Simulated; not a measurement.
# BP, response to strain

The parent structure is BP in the zinc blende structure (space group F-43m, No. 216).

```
CELL_PARAMETERS angstrom
      0.00000     2.27414     2.27414
      2.27414     0.00000     2.27414
      2.27414     2.27414     0.00000
ATOMIC_POSITIONS crystal
  P  0.75000 0.75000 0.75000
  B  0.00000 0.00000 0.00000
```

Cartesian axes are those of the cell as printed.

Strains are applied to the cell and any free atomic positions relax; under biaxial strain the out-of-plane vector relaxes too.

Levels (PAW, earlier PAW set): PBE (420 eV, spin-orbit coupling left out); r2SCAN (500 eV, no SOC).

The base cell above is that of PBE; each level relaxes its own structures.

| case | band gap, PBE | band gap, r2SCAN |
|---|---|---|
| biaxial strain −1.02 %, plane normal [001], relaxed out of plane | 1.12 eV | (withheld) |
| biaxial strain −0.43 %, plane normal [001], relaxed out of plane | 1.19 eV | 1.35 eV |
| biaxial strain +0.57 %, plane normal [001], relaxed out of plane | 1.14 eV | 1.30 eV |
| biaxial strain +2.36 %, plane normal [001], relaxed out of plane | 0.81 eV | 0.95 eV |
| biaxial strain +2.18 %, plane normal [110], relaxed out of plane | 1.11 eV | 1.27 eV |
| biaxial strain −1.76 %, plane normal [111], relaxed out of plane | 1.11 eV | (withheld) |
| biaxial strain +1.02 %, plane normal [111], relaxed out of plane | 1.21 eV | (withheld) |
| biaxial strain +4.10 %, plane normal [111], relaxed out of plane | 1.10 eV | (withheld) |
| isotropic strain +3.28 % | 1.38 eV | 1.54 eV |
| uniaxial strain ε_xx = +5.50 % | 0.93 eV | (withheld) |
| uniaxial strain ε_zz = +1.29 % | 1.17 eV | (withheld) |
| tensor shear ε_yz = −3.66 % | 0.41 eV | 0.55 eV |

**Question.** What belongs in the blanks?

**Answer.** 
- biaxial strain −1.02 %, plane normal [001], relaxed out of plane, band gap, r2SCAN: 1.27 eV
- biaxial strain −1.76 %, plane normal [111], relaxed out of plane, band gap, r2SCAN: 1.27 eV
- biaxial strain +1.02 %, plane normal [111], relaxed out of plane, band gap, r2SCAN: 1.37 eV
- biaxial strain +4.10 %, plane normal [111], relaxed out of plane, band gap, r2SCAN: 1.27 eV
- uniaxial strain ε_xx = +5.50 %, band gap, r2SCAN: 1.07 eV
- uniaxial strain ε_zz = +1.29 %, band gap, r2SCAN: 1.33 eV

PBE lies below r2SCAN in every row, by roughly 0.15 eV. Near ties aside, they put the cases in the same order.

A biaxial case was relaxed in a doubled cell and then solved in the primitive one. No phonon test of stability was made.
